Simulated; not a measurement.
Consider AlCo in the CsCl type structure (space group Pm-3m, No. 221; a = 2.852 Å; non-magnetic).

The other end (x = 1) is AlSn in the CsCl type structure (space group Pm-3m, No. 221; a hypothetical phase, not in the database extracts checked): 22.66 Å³/atom, gap zero; this end may not be an ambient phase.

Computed with PBE, no SOC.

For the base:

The shortest interatomic distance comes out as 247.0 pm. The magnetic state comes out as non-magnetic. The largest site moment is 0.00 μB.

It is then changed as follows: Sn replaces 50.0 % of the Co, ordered in a cell of 4 atoms (starting symmetry P4/mmm) and fully relaxed.

Starting cell:

```
Al2CoSn
1.0
   -3.24794     0.00000     0.00000
    0.00000    -3.24794    -3.24794
    0.00000    -3.24794     3.24794
Al Co Sn
2 1 1
Direct
  0.00000   0.00000   0.00000
  0.00000   0.50000   0.50000
  0.50000   0.50000   0.00000
  0.50000   0.00000   0.50000
```

Q: Estimate the effect on the shortest interatomic distance, magnetic state, mixing energy and largest site moment.

A: The shortest interatomic distance grows by 34.8 pm, from 247.0 pm to 281.8 pm; the magnetic state goes from non-magnetic to ferromagnetic; the mixing energy amounts to +0.36 eV/atom (to 0.01 eV only: unlike meshes or grids) (against an end that may be hypothetical); the largest site moment goes from zero to 0.65 μB.

Other magnetic orders, which the real material may have, were not ruled out. Each cell is one ordered arrangement of few atoms, which overstates ordering effects compared with a random alloy. Whether these cells are dynamically stable was not tested. The moment seeded on Co vanished in the base; in Al2CoSn it shrank but survived. Spin-polarised in the final run: Al2CoSn; the other runs are not. Under x(Sn) = 0.5, 4 atoms, P4/mmm the cell changed shape so far that it is another structure.
